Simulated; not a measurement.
Consider Al₂Cu (space group I4/mcm, No. 140; a = 6.059 Å, c = 4.874 Å). Axes: x, y, z lie along a, b, c of the conventional cell.

Method: Kohn–Sham DFT with the PBE functional, run with PAW and 420 eV plane waves, spin-orbit coupling left out, earlier PAW set.

Strains are applied to the cell and any free atomic positions relax; under biaxial strain the out-of-plane vector relaxes too; under stress the whole cell relaxes.

One change was made to it. Results:

```json
[
 {"quantity": "energy relative to the base (free energy F)", "base": "0 meV/atom", "after": "+15 meV/atom"},
 {"quantity": "shortest interatomic distance", "base": "2.437 Å", "after": "2.329 Å"},
 {"quantity": "band gap", "base": "zero", "after": "zero"}
]
```

### Question
What was done to the base?
A. uniaxial stress, 8 GPa compression along z
B. biaxial strain −1.52 %, plane normal [001], relaxed out of plane
C. uniaxial stress, 0.5 GPa tension along x

### Answer
A, uniaxial stress, 8 GPa compression along z. For comparison, the energy relative to the base in the other runs: uniaxial stress, 0.5 GPa tension along x gives +0.1 meV/atom; biaxial strain −1.52 %, plane normal [001], relaxed out of plane gives +4.4 meV/atom.

Without a gap, meshes like the base's 12×12×12 leave anisotropic stresses uncertain by several tenths of a GPa, and small strain energies with them. Stability under load was not tested beyond the relaxation. The final runs are not spin-polarised.
